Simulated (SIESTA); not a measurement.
SIESTA run on Be (P1, 4 atoms in the cell): self-consistent single point.

Level of theory: GGA PBE, numerical atomic orbitals DZP, PseudoDojo PBE standard norm-conserving potentials (rewritten from UPF to PSML) run with SIESTA.

The change in words: atoms moved at random. Reference geometry:
```yaml
crystal:
  lattice:
    - [2.32154, 0.00000, 0.00000]
    - [-1.16077, 2.01052, 0.00000]
    - [0.00000, 0.00000, 7.46958]
  atoms:
    - { symbol: Be, position: [0.00000, 0.00000, 0.00000] }
    - { symbol: Be, position: [0.00000, 0.00000, 0.50000] }
    - { symbol: Be, position: [0.33333, 0.66667, 0.25000] }
    - { symbol: Be, position: [0.66667, 0.33333, 0.75000] }
```

Reference input (self-consistent single point, DFT, GGA PBE, numerical atomic orbitals DZP, PseudoDojo PBE standard norm-conserving potentials (rewritten from UPF to PSML)): XC.functional = GGA; XC.authors = PBE; potentials = PseudoDojo PBE standard; PAO.BasisSize = DZP; PAO.EnergyShift = 0.005 Ry; MeshCutoff = 400 Ry; kgrid.MonkhorstPack = 16 16 5; OccupationFunction = MP; OccupationMPOrder = 0; ElectronicTemperature = 0.272 eV; PAO.Polarization.NonPerturbative = true; MaxSCFIterations = 150. This run's input differs from it in these lines:

```diff
@@ -17,6 +17,6 @@
 %block AtomicCoordinatesAndAtomicSpecies
-     0.000000000    0.000000000    0.000000000  1
-     0.000000000    0.000000000    7.057733068  1
-    -0.000002194    2.532884339    3.528866534  1
-     2.193543367    1.266440270   10.586599601  1
+     0.047621779    0.038145219   -0.027468697  1
+    -0.022646119   -0.030045059    7.155087438  1
+    -0.062770374    2.480100322    3.569109728  1
+     2.231338081    1.311127926   10.476470735  1
 %endblock AtomicCoordinatesAndAtomicSpecies
```

Output (repeated stretches shortened):

```
        iscf     Eharris(eV)        E_KS(eV)     FreeEng(eV)     dDmax    Ef(eV) dHmax(eV)
   scf:    1    -1456.773459    -1517.294901    -1517.301435  1.143695-14.349480  2.229958
   scf:    2    -1517.349149    -1517.419529    -1517.427118  0.286379-14.357785  1.051612
   scf:    3    -1517.442110    -1517.437515    -1517.444896  0.061121-14.349459  0.319994
   scf:    4    -1517.440558    -1517.439257    -1517.446652  0.018725-14.340537  0.209758
   scf:    5    -1517.439601    -1517.439480    -1517.446875  0.009577-14.334173  0.095145
   scf:    6    -1517.439540    -1517.439515    -1517.446915  0.006639-14.328804  0.007060
   scf:    7    -1517.439511    -1517.439513    -1517.446916  0.000606-14.328876  0.001672
   scf:    8    -1517.439515    -1517.439514    -1517.446916  0.000277-14.328866  0.000105
   scf:    9    -1517.439514    -1517.439514    -1517.446916  0.000005-14.328863  0.000041
SCF Convergence by DM+H criterion
max |DM_out - DM_in|         :     0.0000045942
max |H_out - H_in|      (eV) :     0.0000406886
SCF cycle converged after 9 iterations

Using DM_out to compute the final energy and forces

siesta: E_KS(eV) =            -1517.4395

siesta: E_KS - E_eggbox =     -1517.4395

siesta: Atomic forces (eV/Ang):
     1   -0.098151   -0.075272   -0.014252
     2    0.036159    0.071811   -0.541404
     3    0.115254    0.094119   -0.045125
     4   -0.052453   -0.089506    0.634959
   Tot    0.000809    0.001152    0.034179
   Max    0.634959
   Res    0.250533    sqrt( Sum f_i^2 / 3N )
   Max    0.634959    constrained

Stress tensor Voigt[x,y,z,yz,xz,xy] (kbar):      108.42       96.43      122.41        1.92        1.59        6.57
(Free)E + p*V (eV/cell)    -1519.8208
   [... lines left out ...]
siesta: FreeEng =     -1517.446916
siesta: Cell volume =         34.864289 Ang**3
siesta:        -109.08895154       -128.67716393  kBar
   [... lines left out ...]
   2  4.032   2.017   0.252  -0.045   0.590   0.633   0.585
   3  3.976   2.020   0.274  -0.078   0.600   0.567   0.593
   4  3.998   2.019   0.262  -0.060   0.592   0.598   0.587

mulliken: Qtot =       16.000

Mulliken Atomic Populations:
Atom #   charge [q] valence [e]  Species
     1     0.005384    3.994616  Be
     2    -0.032035    4.032035  Be
     3     0.024489    3.975511  Be
     4     0.002162    3.997838  Be
 Total    -0.000000
```

The run converged in 9 iterations. Against the reference run the free energy rises by 9.7 meV/atom, the pressure goes from -11.26 to -10.91 GPa and the largest force goes from 0.000 to 0.643 eV/Å.

The starting cell was generated: these elements placed on a structure prototype, without a prior relaxation; it need not be a known phase or ordering of this composition. Its lattice was rescaled by a random factor within 2.5 % of one. For this run, on top of that: atoms moved at random. Values carry the incompleteness of an atom-centred basis. With a pressure of about -11 GPa the cell is away from its equilibrium volume at this level.

Cost on one core of a shared machine: roughly 30 s.
